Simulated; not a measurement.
Base system: LiF in the rock salt structure (space group Fm-3m, No. 225; a = 4.068 Å). Axes: x, y, z lie along the cube axes.

It is then changed as follows: tensile biaxial strain of 0.83 % in the plane normal to [111], as in epitaxy on a mismatched substrate; the out-of-plane cell vector and the atoms relax.

Method: PBE (plane waves to 420 eV, PAW, no SOC).

### Question
Give the band edges at the high-symmetry points of the new zone, measured from its valence-band maximum.

### Answer
| point | valence edge (eV) | conduction edge (eV) |
|---|---|---|
| Γ | 0.00 | 8.68 |
| T | -0.28 | 10.50 |
| H₂ | -0.79 | 14.63 |
| H₀ | -0.79 | 14.63 |
| L | -0.22 | 10.55 |
| S₀ | -0.70 | 14.21 |
| S₂ | -0.70 | 14.21 |
| F | -0.94 | 14.38 |

The gap is 8.68 eV, direct at Γ.

Stability against distortions was not tested. Labels are those of the standard path for the cell's own space group.

The program is a first-principles code.
